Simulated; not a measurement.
Step 1 of the relaxation of Zr on the Si site in silicon, charge 0: positions (Å) and forces (eV/Å). Method: PBE, PAW (plane waves to 420 eV). 2×2×2 shifted k-points, no spin polarisation. The relaxation began from host sites, with small random moves.

```
64
Lattice="10.9400 0.0000 0.0000 0.0000 10.9400 0.0000 0.0000 0.0000 10.9400" Properties=species:S:1:pos:R:3:forces:R:3 pbc="T T T"
Zr     0.0542     0.0153     0.0207   -2.0308   -0.6708   -1.1424
Si    -0.0082     2.7105     2.7891    0.2361    0.3097   -0.7496
Si     1.3696     1.3316     1.3195    2.6734    3.2530    3.5507
Si     1.3750     4.1065     4.1053   -0.0692    0.0007    0.0016
Si     2.7356    -0.0247     2.6803   -0.0470    0.2190    0.7388
Si     2.7424     2.6789     0.0198    0.0672    0.8461   -0.2952
Si     4.1043     1.3746     4.0973   -0.1464   -0.2189   -0.1552
Si     4.1017     4.1046     1.3762    0.0149   -0.0755   -0.1127
Si     0.0014    -0.0016     5.4787    0.1036    0.0254    0.0067
Si    -0.0560     2.7244     8.2236    0.7879    0.2868   -0.3565
Si     1.3765     1.3684     6.8377   -0.1022   -0.0524    0.3487
Si     1.3724     4.1090     9.5687   -0.1339   -0.4344    0.1885
Si     2.7414    -0.0209     8.2609    0.1895    0.4094   -0.8262
Si     2.7362     2.7395     5.4623    0.0293   -0.0487    0.1318
Si     4.1098     1.3716     9.5757    0.1436   -0.1307    0.0180
Si     4.0975     4.1087     6.8417    0.0545   -0.0977   -0.0571
Si    -0.0066     5.4749    -0.0038    0.1709   -0.0992   -0.0298
Si    -0.0546     8.1803     2.7374    0.6128    0.3662   -0.2098
Si     1.3671     6.8285     1.3667   -0.2713    0.1926    0.0547
Si     1.3586     9.5713     4.1035   -0.0615   -0.1224   -0.2474
Si     2.7291     5.4767     2.7356    0.1147   -0.0404   -0.0132
Si     2.6825     8.2292    -0.0159    0.3894   -0.1365    0.0806
Si     4.1041     6.8385     4.1113   -0.0364   -0.0067   -0.0582
Si     4.0992     9.5694     1.3753    0.0703   -0.1959   -0.4551
Si     0.0023     5.4722     5.4616   -0.0862   -0.0431    0.0969
Si    -0.0511     8.1967     8.1747    0.4407   -0.1358    0.1936
Si     1.3622     6.8433     6.8331   -0.0320   -0.1518    0.0817
Si     1.3401     9.5936     9.5235    1.6247   -2.4544   -1.9428
Si     2.7361     5.4626     8.2100   -0.0814    0.1743   -0.0692
Si     2.7330     8.2029     5.4785    0.0062    0.1463   -0.0679
Si     4.0960     6.8335     9.5773   -0.0383    0.1519    0.0555
Si     4.1083     9.5732     6.8443   -0.0732    0.1033   -0.0403
Si     5.4713    -0.0070    -0.0055    0.0277    0.0802    0.1238
Si     5.4760     2.7380     2.7410   -0.0113    0.0130   -0.0346
Si     6.8414     1.3749     1.3710    0.0338   -0.3554    0.1910
Si     6.8465     4.1018     4.1019   -0.0510   -0.0012    0.0771
Si     8.2385    -0.0489     2.7259   -0.4607    0.5664    0.1515
Si     8.1946     2.7665     0.0500   -0.0733   -0.1734   -0.4317
Si     9.5795     1.3654     4.1077   -0.2529   -0.3950    0.1538
Si     9.5677     4.1092     1.3639    0.3100   -0.0033    0.4257
Si     5.4711     0.0007     5.4611   -0.0373    0.0552    0.1122
Si     5.4771     2.7395     8.2018   -0.0983   -0.0328   -0.0111
Si     6.8446     1.3672     6.8430   -0.2702    0.0066   -0.2059
Si     6.8409     4.0944     9.5744   -0.0099    0.1314    0.0831
Si     8.1553     0.0201     8.2320    0.5360   -0.2847   -0.2883
Si     8.2086     2.7289     5.4756   -0.0286    0.0530   -0.0572
Si     9.5362     1.4134     9.5593   -1.5858    0.9497   -0.8775
Si     9.5685     4.0963     6.8426    0.0618    0.1997   -0.1500
Si     5.4785     5.4682    -0.0025   -0.1259    0.0246    0.0476
Si     5.4667     8.2130     2.7373   -0.0323   -0.1398   -0.0012
Si     6.8377     6.8459     1.3708   -0.1462   -0.2048    0.0753
Si     6.8314     9.5659     4.1021    0.0634    0.1160   -0.0008
Si     8.2060     5.4782     2.7386   -0.0357   -0.0544   -0.0383
Si     8.2353     8.1810     0.0459   -0.7282   -0.0371   -0.8132
Si     9.5701     6.8426     4.0955   -0.2002   -0.2392    0.2954
Si     9.5321     9.5551     1.3267   -1.0636   -1.5607    1.9469
Si     5.4642     5.4631     5.4706    0.1259    0.0371    0.0054
Si     5.4694     8.2030     8.1963   -0.0209   -0.0669    0.1097
Si     6.8384     6.8427     6.8302    0.0179   -0.1247    0.0500
Si     6.8314     9.5662     9.5705    0.1165   -0.2998    0.3362
Si     8.2094     5.4703     8.2128   -0.1584   -0.0237   -0.1312
Si     8.2034     8.2112     5.4637    0.0092   -0.0731    0.0366
Si     9.5638     6.8355     9.5734    0.0565   -0.0145    0.0879
Si     9.5745     9.5637     6.8370   -0.4882    0.4823    0.0124
```

The cell's energy here lies 1.96 eV above the relaxed end, reached after 5 steps.
